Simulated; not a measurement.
Start of a relaxation of (MgO)2/(ZnO)8 wurtzite (10-10) superlattice on GaN (MgO held in this type, which need not be the stable form):

```xyz
40
Lattice="3.2181 0.0000 0.0000 0.0000 5.2437 0.0000 0.0000 0.0000 28.7923" Properties=species:S:1:pos:R:3 pbc="T T T"
Mg     0.0000     0.0000     0.0000
O      0.0000     1.9716     0.0000
Mg     1.6091     2.6219     0.9562
O      1.6091     4.5935     0.9562
Mg     1.6091     0.0000     2.8686
O      1.6091     1.9716     2.8686
Mg     0.0000     2.6219     3.8248
O      0.0000     4.5935     3.8248
Zn     0.0000     0.0000     5.7416
O      0.0000     1.9716     5.7416
Zn     1.6091     2.6219     6.7023
O      1.6091     4.5935     6.7023
Zn     1.6091     0.0000     8.6235
O      1.6091     1.9716     8.6235
Zn     0.0000     2.6219     9.5841
O      0.0000     4.5935     9.5841
Zn     0.0000     0.0000    11.5054
O      0.0000     1.9716    11.5054
Zn     1.6091     2.6219    12.4660
O      1.6091     4.5935    12.4660
Zn     1.6091     0.0000    14.3873
O      1.6091     1.9716    14.3873
Zn     0.0000     2.6219    15.3479
O      0.0000     4.5935    15.3479
Zn     0.0000     0.0000    17.2692
O      0.0000     1.9716    17.2692
Zn     1.6091     2.6219    18.2298
O      1.6091     4.5935    18.2298
Zn     1.6091     0.0000    20.1510
O      1.6091     1.9716    20.1510
Zn     0.0000     2.6219    21.1117
O      0.0000     4.5935    21.1117
Zn     0.0000     0.0000    23.0329
O      0.0000     1.9716    23.0329
Zn     1.6091     2.6219    23.9935
O      1.6091     4.5935    23.9935
Zn     1.6091     0.0000    25.9148
O      1.6091     1.9716    25.9148
Zn     0.0000     2.6219    26.8754
O      0.0000     4.5935    26.8754
```

Calculation: PBE (plane waves to 420 eV, PAW). Spin–orbit coupling is left out. Its k-point mesh 7×5×1, Fermi–Dirac width 0.01 eV.

Held fixed: cell quantities a, b, angles; free forces relaxed under 0.02 eV/Å.

Problem. What does it relax into, and how much energy is released?

Solution. The energy falls by 0.119 eV, and the end has space group Pmc2_1, which the start had and the run cannot lower.

```xyz
40
Lattice="3.2181 0.0000 0.0000 0.0000 5.2437 0.0000 0.0000 0.0000 28.8023" Properties=species:S:1:pos:R:3 pbc="T T T"
Mg     0.0000     0.0075    -0.0115
O      0.0000     2.0022     0.0055
Mg     1.6091     2.6429     0.9597
O      1.6091     4.6409     0.9734
Mg     1.6091     0.0210     2.8664
O      1.6091     2.0190     2.8528
Mg     0.0000     2.6294     3.8377
O      0.0000     4.6241     3.8207
Zn     0.0000    -0.0108     5.7222
O      0.0000     1.9928     5.7149
Zn     1.6091     2.5971     6.7223
O      1.6091     4.6030     6.7184
Zn     1.6091    -0.0224     8.6105
O      1.6091     1.9766     8.6098
Zn     0.0000     2.6008     9.6013
O      0.0000     4.5987     9.6052
Zn     0.0000    -0.0218    11.4961
O      0.0000     1.9761    11.4905
Zn     1.6091     2.6003    12.4828
O      1.6091     4.5983    12.4894
Zn     1.6091    -0.0218    14.3799
O      1.6091     1.9762    14.3727
Zn     0.0000     2.6002    15.3654
O      0.0000     4.5982    15.3729
Zn     0.0000    -0.0217    17.2631
O      0.0000     1.9763    17.2556
Zn     1.6091     2.6001    18.2485
O      1.6091     4.5981    18.2557
Zn     1.6091    -0.0216    20.1457
O      1.6091     1.9764    20.1391
Zn     0.0000     2.6000    21.1324
O      0.0000     4.5980    21.1380
Zn     0.0000    -0.0210    23.0272
O      0.0000     1.9769    23.0232
Zn     1.6091     2.5995    24.0180
O      1.6091     4.5984    24.0187
Zn     1.6091    -0.0248    25.9061
O      1.6091     1.9812    25.9101
Zn     0.0000     2.6111    26.9063
O      0.0000     4.6147    26.9135
```
